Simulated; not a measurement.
Start of a relaxation of (GaAs)7/(MgSe)7 zinc blende (110) superlattice on Ge (MgSe held in this type, which need not be the stable form) (the substrate's cell is 0.3 % off cubic on its mesh, so the two in-plane strains differ):

```xyz
28
Lattice="4.0776 0.0000 0.0000 0.0000 5.7506 0.0000 0.0000 0.0000 29.5123" Properties=species:S:1:pos:R:3 pbc="T T T"
Ga     0.0000     0.0000     0.0000
As     2.0388     1.4377     0.0000
Ga     2.0388     2.8753     2.0328
As     0.0000     4.3130     2.0328
Ga     0.0000     0.0000     4.0656
As     2.0388     1.4377     4.0656
Ga     2.0388     2.8753     6.0984
As     0.0000     4.3130     6.0984
Ga     0.0000     0.0000     8.1312
As     2.0388     1.4377     8.1312
Ga     2.0388     2.8753    10.1640
As     0.0000     4.3130    10.1640
Ga     0.0000     0.0000    12.1968
As     2.0388     1.4377    12.1968
Mg     2.0388     2.8753    14.3049
Se     0.0000     4.3130    14.3049
Mg     0.0000     0.0000    16.4881
Se     2.0388     1.4377    16.4881
Mg     2.0388     2.8753    18.6713
Se     0.0000     4.3130    18.6713
Mg     0.0000     0.0000    20.8546
Se     2.0388     1.4377    20.8546
Mg     2.0388     2.8753    23.0378
Se     0.0000     4.3130    23.0378
Mg     0.0000     0.0000    25.2211
Se     2.0388     1.4377    25.2211
Mg     2.0388     2.8753    27.4043
Se     0.0000     4.3130    27.4043
```

These are PBE (plane waves to 420 eV, PAW) values and carry that method's errors. Spin–orbit coupling is left out. Its k-point mesh 8×6×1, Fermi–Dirac width 0.01 eV.

Held fixed: cell quantities a, b, angles; free forces relaxed under 0.02 eV/Å.

Task: What does it relax into, and how much energy is released?

Result: The energy falls by 0.310 eV, and the end has space group Pmm2, which the start had and the run cannot lower.

```xyz
28
Lattice="4.0776 0.0000 0.0000 0.0000 5.7506 0.0000 0.0000 0.0000 29.6718" Properties=species:S:1:pos:R:3 pbc="T T T"
Ga     0.0000    -0.0222     0.1457
As     2.0388     1.3570     0.0210
Ga     2.0388     2.7304     2.0698
As     0.0000     4.1646     2.0713
Ga     0.0000    -0.1285     4.0990
As     2.0388     1.3055     4.1064
Ga     2.0388     2.7450     6.1314
As     0.0000     4.1790     6.1314
Ga     0.0000    -0.1285     8.1638
As     2.0388     1.3055     8.1563
Ga     2.0388     2.7304    10.1930
As     0.0000     4.1646    10.1915
Ga     0.0000    -0.0222    12.1170
As     2.0388     1.3570    12.2418
Mg     2.0388     2.8945    14.3434
Se     0.0000     4.4560    14.3264
Mg     0.0000     0.0767    16.5415
Se     2.0388     1.6081    16.5791
Mg     2.0388     2.9555    18.7734
Se     0.0000     4.4900    18.7545
Mg     0.0000     0.0748    20.9673
Se     2.0388     1.6082    20.9673
Mg     2.0388     2.9555    23.1612
Se     0.0000     4.4900    23.1800
Mg     0.0000     0.0767    25.3931
Se     2.0388     1.6081    25.3555
Mg     2.0388     2.8945    27.5912
Se     0.0000     4.4560    27.6082
```
